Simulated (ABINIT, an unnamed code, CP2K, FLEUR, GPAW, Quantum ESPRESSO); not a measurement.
**One structure in several programs: BaSn₃Pd (I4mm, 5 atoms in the cell)**

Self-consistent single point.

```xyz
5
Lattice="-2.4148 2.4148 5.5128 2.4148 -2.4148 5.5128 2.4148 2.4148 -5.5128" Properties=species:S:1:pos:R:3 pbc="T T T"
Ba     0.0000     0.0000    11.0256
Sn     2.4148     0.0000     2.7513
Sn     0.0000     2.4148     2.7513
Sn     0.0000     0.0000     4.5487
Pd     0.0000     0.0000     7.1709
```

All programs got the same cell, k-point mesh and kind of occupations (in the unnamed code's words: kpoints.mp_grid.grid = 5 5 5; scf.occupations.method = fermi_dirac; scf.occupations.width = 0.1 eV); potentials, basis and cutoffs are each program's usual ones.

```json
[
 {"code": "Quantum ESPRESSO", "model": "PBEsol, GBRV 1.5 ultrasoft (PBESOL) pseudopotentials", "pressure (GPa)": "2.08", "largest force (eV/Å)": "0.116", "k-points": "18", "cutoff": "40 Ry"},
 {"code": "GPAW", "model": "PBEsol, GPAW PAW datasets PBEsol (made by gpaw-setup)", "pressure (GPa)": "2.08", "largest force (eV/Å)": "0.100", "k-points": "18", "cutoff": "600 eV"},
 {"code": "FLEUR", "model": "PBEsol, all-electron FLAPW (FLEUR), scalar-relativistic valence", "pressure (GPa)": "–", "largest force (eV/Å)": "0.116", "k-points": "18", "cutoff": "Kmax 4.4 1/bohr"},
 {"code": "CP2K", "model": "PBEsol, GPW, TZVP-MOLOPT-SR-GTH basis, GTH-PBE potentials (GTH_POTENTIALS)", "pressure (GPa)": "5.19", "largest force (eV/Å)": "0.288", "k-points": "63", "cutoff": "grid 500 Ry"},
 {"code": "unnamed code", "model": "PBEsol, PAW files made with PBE", "pressure (GPa)": "2.00", "largest force (eV/Å)": "0.120", "k-points": "18", "cutoff": "default"},
 {"code": "ABINIT", "model": "PBEsol, PAW (JTH v2.0 PBE PAW, files made for PBE)", "pressure (GPa)": "2.12", "largest force (eV/Å)": "0.119", "k-points": "18", "cutoff": "24 Ha"}
]
```

Size of the force on each atom (eV/Å): Sizes of forces hide their directions.

```json
[
 {"code": "Quantum ESPRESSO", "Ba1": "0.030", "Sn2": "0.025", "Sn3": "0.025", "Sn4": "0.097", "Pd5": "0.116"},
 {"code": "GPAW", "Ba1": "0.028", "Sn2": "0.019", "Sn3": "0.019", "Sn4": "0.092", "Pd5": "0.100"},
 {"code": "FLEUR", "Ba1": "0.034", "Sn2": "0.018", "Sn3": "0.018", "Sn4": "0.113", "Pd5": "0.116"},
 {"code": "CP2K", "Ba1": "0.015", "Sn2": "0.042", "Sn3": "0.042", "Sn4": "0.288", "Pd5": "0.219"},
 {"code": "unnamed code", "Ba1": "0.037", "Sn2": "0.014", "Sn3": "0.014", "Sn4": "0.120", "Pd5": "0.111"},
 {"code": "ABINIT", "Ba1": "0.016", "Sn2": "0.001", "Sn3": "0.001", "Sn4": "0.119", "Pd5": "0.106"}
]
```

A dash marks a value that a program does not give, or that is left out as unsure.

The spread over the programs that give each value: pressure within 3.19 GPa; largest force within 0.188 eV/Å.

The starting cell comes from a database of computed structures (which also holds hypothetical and non-ambient phases and stackings), without a prior relaxation at this level. Its lattice was rescaled by a random factor within 2.5 % of one. On the unnamed code's run: Spin polarisation is off.

**Question.** Why do the programs differ, and what cannot be compared?

**Answer.** Differences of this kind can come from the potentials, where these differ, and from what each basis and cutoff leave unconverged. The valence holds different numbers of electrons (Quantum ESPRESSO 68, GPAW 68, FLEUR 68, CP2K 40, the unnamed code 70, ABINIT 70). The zero of total energies and Fermi levels follows the potentials and each program's conventions, so they are not compared here. CP2K uses small atom-centred bases, whose incompleteness enters pressures, forces and empty levels differently from a plane-wave cutoff. FLEUR treats all electrons, but the usual bases taken here (sphere radii, linearisation, local orbitals, empty states) were not tested for convergence, so the values are no reference for the others. The unnamed code's pressure is given at a fixed set of plane waves, as the other plane-wave codes print theirs. The programs reduce the same mesh by symmetry to different extents, which changes the work and not the result. In the pressure, CP2K (by 3.11) lies more than 1 GPa from the median of the plane-wave programs. In the sizes of the forces, CP2K stands apart as well: it gives 0.288 eV/Å on Sn4, where the other programs give 0.092 to 0.120 eV/Å.

Left out of this page: Elk (not drawn, or without a comparable value).

Keys are those of the unnamed code.
